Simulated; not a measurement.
For layered BN with N directly above N in neighbouring layers (P6₃/mmc, No. 194; start mp-7991; not ordinary h-BN, which has B above N), LDA (plane waves, PAW) gives:

```
Item                  Result
-------------------  -------
lattice parameter a  2.488 Å
c axis length        7.087 Å
```

Q: What does PBEsol (plane waves, PAW) give for the same quantities?

A: 
- lattice constant a: 2.504 Å (grows by 0.6 %)
- lattice parameter c: 8.063 Å (increases by 14 %)

Changes are worked out from the printed values.

Unless a cell is named, each level is at its own relaxed cell (LDA 9.50, PBEsol 10.94 Å³/atom).

Caveats: neither LDA nor PBEsol includes the long-range van der Waals attraction that holds the layers together, and no dispersion correction was added, so c is not reliable at either level. The relaxation could not lower the start's symmetry, so the cell can be a saddle point above a distorted one (LDA, PBEsol). The program's density-functional and Hartree–Fock values are scalar-relativistic unless marked +SOC, with PAW data made under PBE.

A start named mp-… is a Materials Project structure, which can be a computed phase never made.
